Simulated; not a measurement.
A structure of InTe on InTe on InTe (facing Te atop Te, which symmetry holds and which is mostly a maximum against sliding; InTe a predicted or substrate-bound sheet, here free) off equilibrium:

```xyz
12
Lattice="4.3124 0.0000 0.0000 -2.1562 3.7346 0.0000 0.0000 0.0000 40.9400" Properties=species:S:1:pos:R:3 pbc="T T T"
Te     2.1562     1.2449     9.0000
In     0.0000     2.4897    10.3800
In     0.0000     2.4897    13.2000
Te     2.1562     1.2449    14.5800
Te     2.1562     1.2449    17.6800
In     0.0000     2.4897    19.0600
In     0.0000     2.4897    21.8800
Te     2.1562     1.2449    23.2600
Te     2.1562     1.2449    26.3600
In     0.0000     2.4897    27.7400
In     0.0000     2.4897    30.5600
Te     2.1562     1.2449    31.9400
```

All values below come from PBE+D3(BJ) (plane waves to 420 eV, PAW). Spin–orbit coupling is left out. Its k-point mesh 9×9×1, Fermi–Dirac width 0.01 eV. A dipole correction is on.

Task: What forces act on the atoms (eV/Å, in the order given)?

Result: 
```json
[
 {"atom": "Te1", "Fx": "0.000", "Fy": "0.000", "Fz": "-0.132"},
 {"atom": "In2", "Fx": "0.000", "Fy": "0.000", "Fz": "0.220"},
 {"atom": "In3", "Fx": "0.000", "Fy": "0.000", "Fz": "-0.536"},
 {"atom": "Te4", "Fx": "0.000", "Fy": "0.000", "Fz": "-1.018"},
 {"atom": "Te5", "Fx": "0.000", "Fy": "0.000", "Fz": "1.018"},
 {"atom": "In6", "Fx": "0.000", "Fy": "0.000", "Fz": "0.485"},
 {"atom": "In7", "Fx": "0.000", "Fy": "0.000", "Fz": "-0.485"},
 {"atom": "Te8", "Fx": "0.000", "Fy": "0.000", "Fz": "-1.018"},
 {"atom": "Te9", "Fx": "0.000", "Fy": "0.000", "Fz": "1.018"},
 {"atom": "In10", "Fx": "0.000", "Fy": "0.000", "Fz": "0.536"},
 {"atom": "In11", "Fx": "0.000", "Fy": "0.000", "Fz": "-0.220"},
 {"atom": "Te12", "Fx": "0.000", "Fy": "0.000", "Fz": "0.132"}
]
```
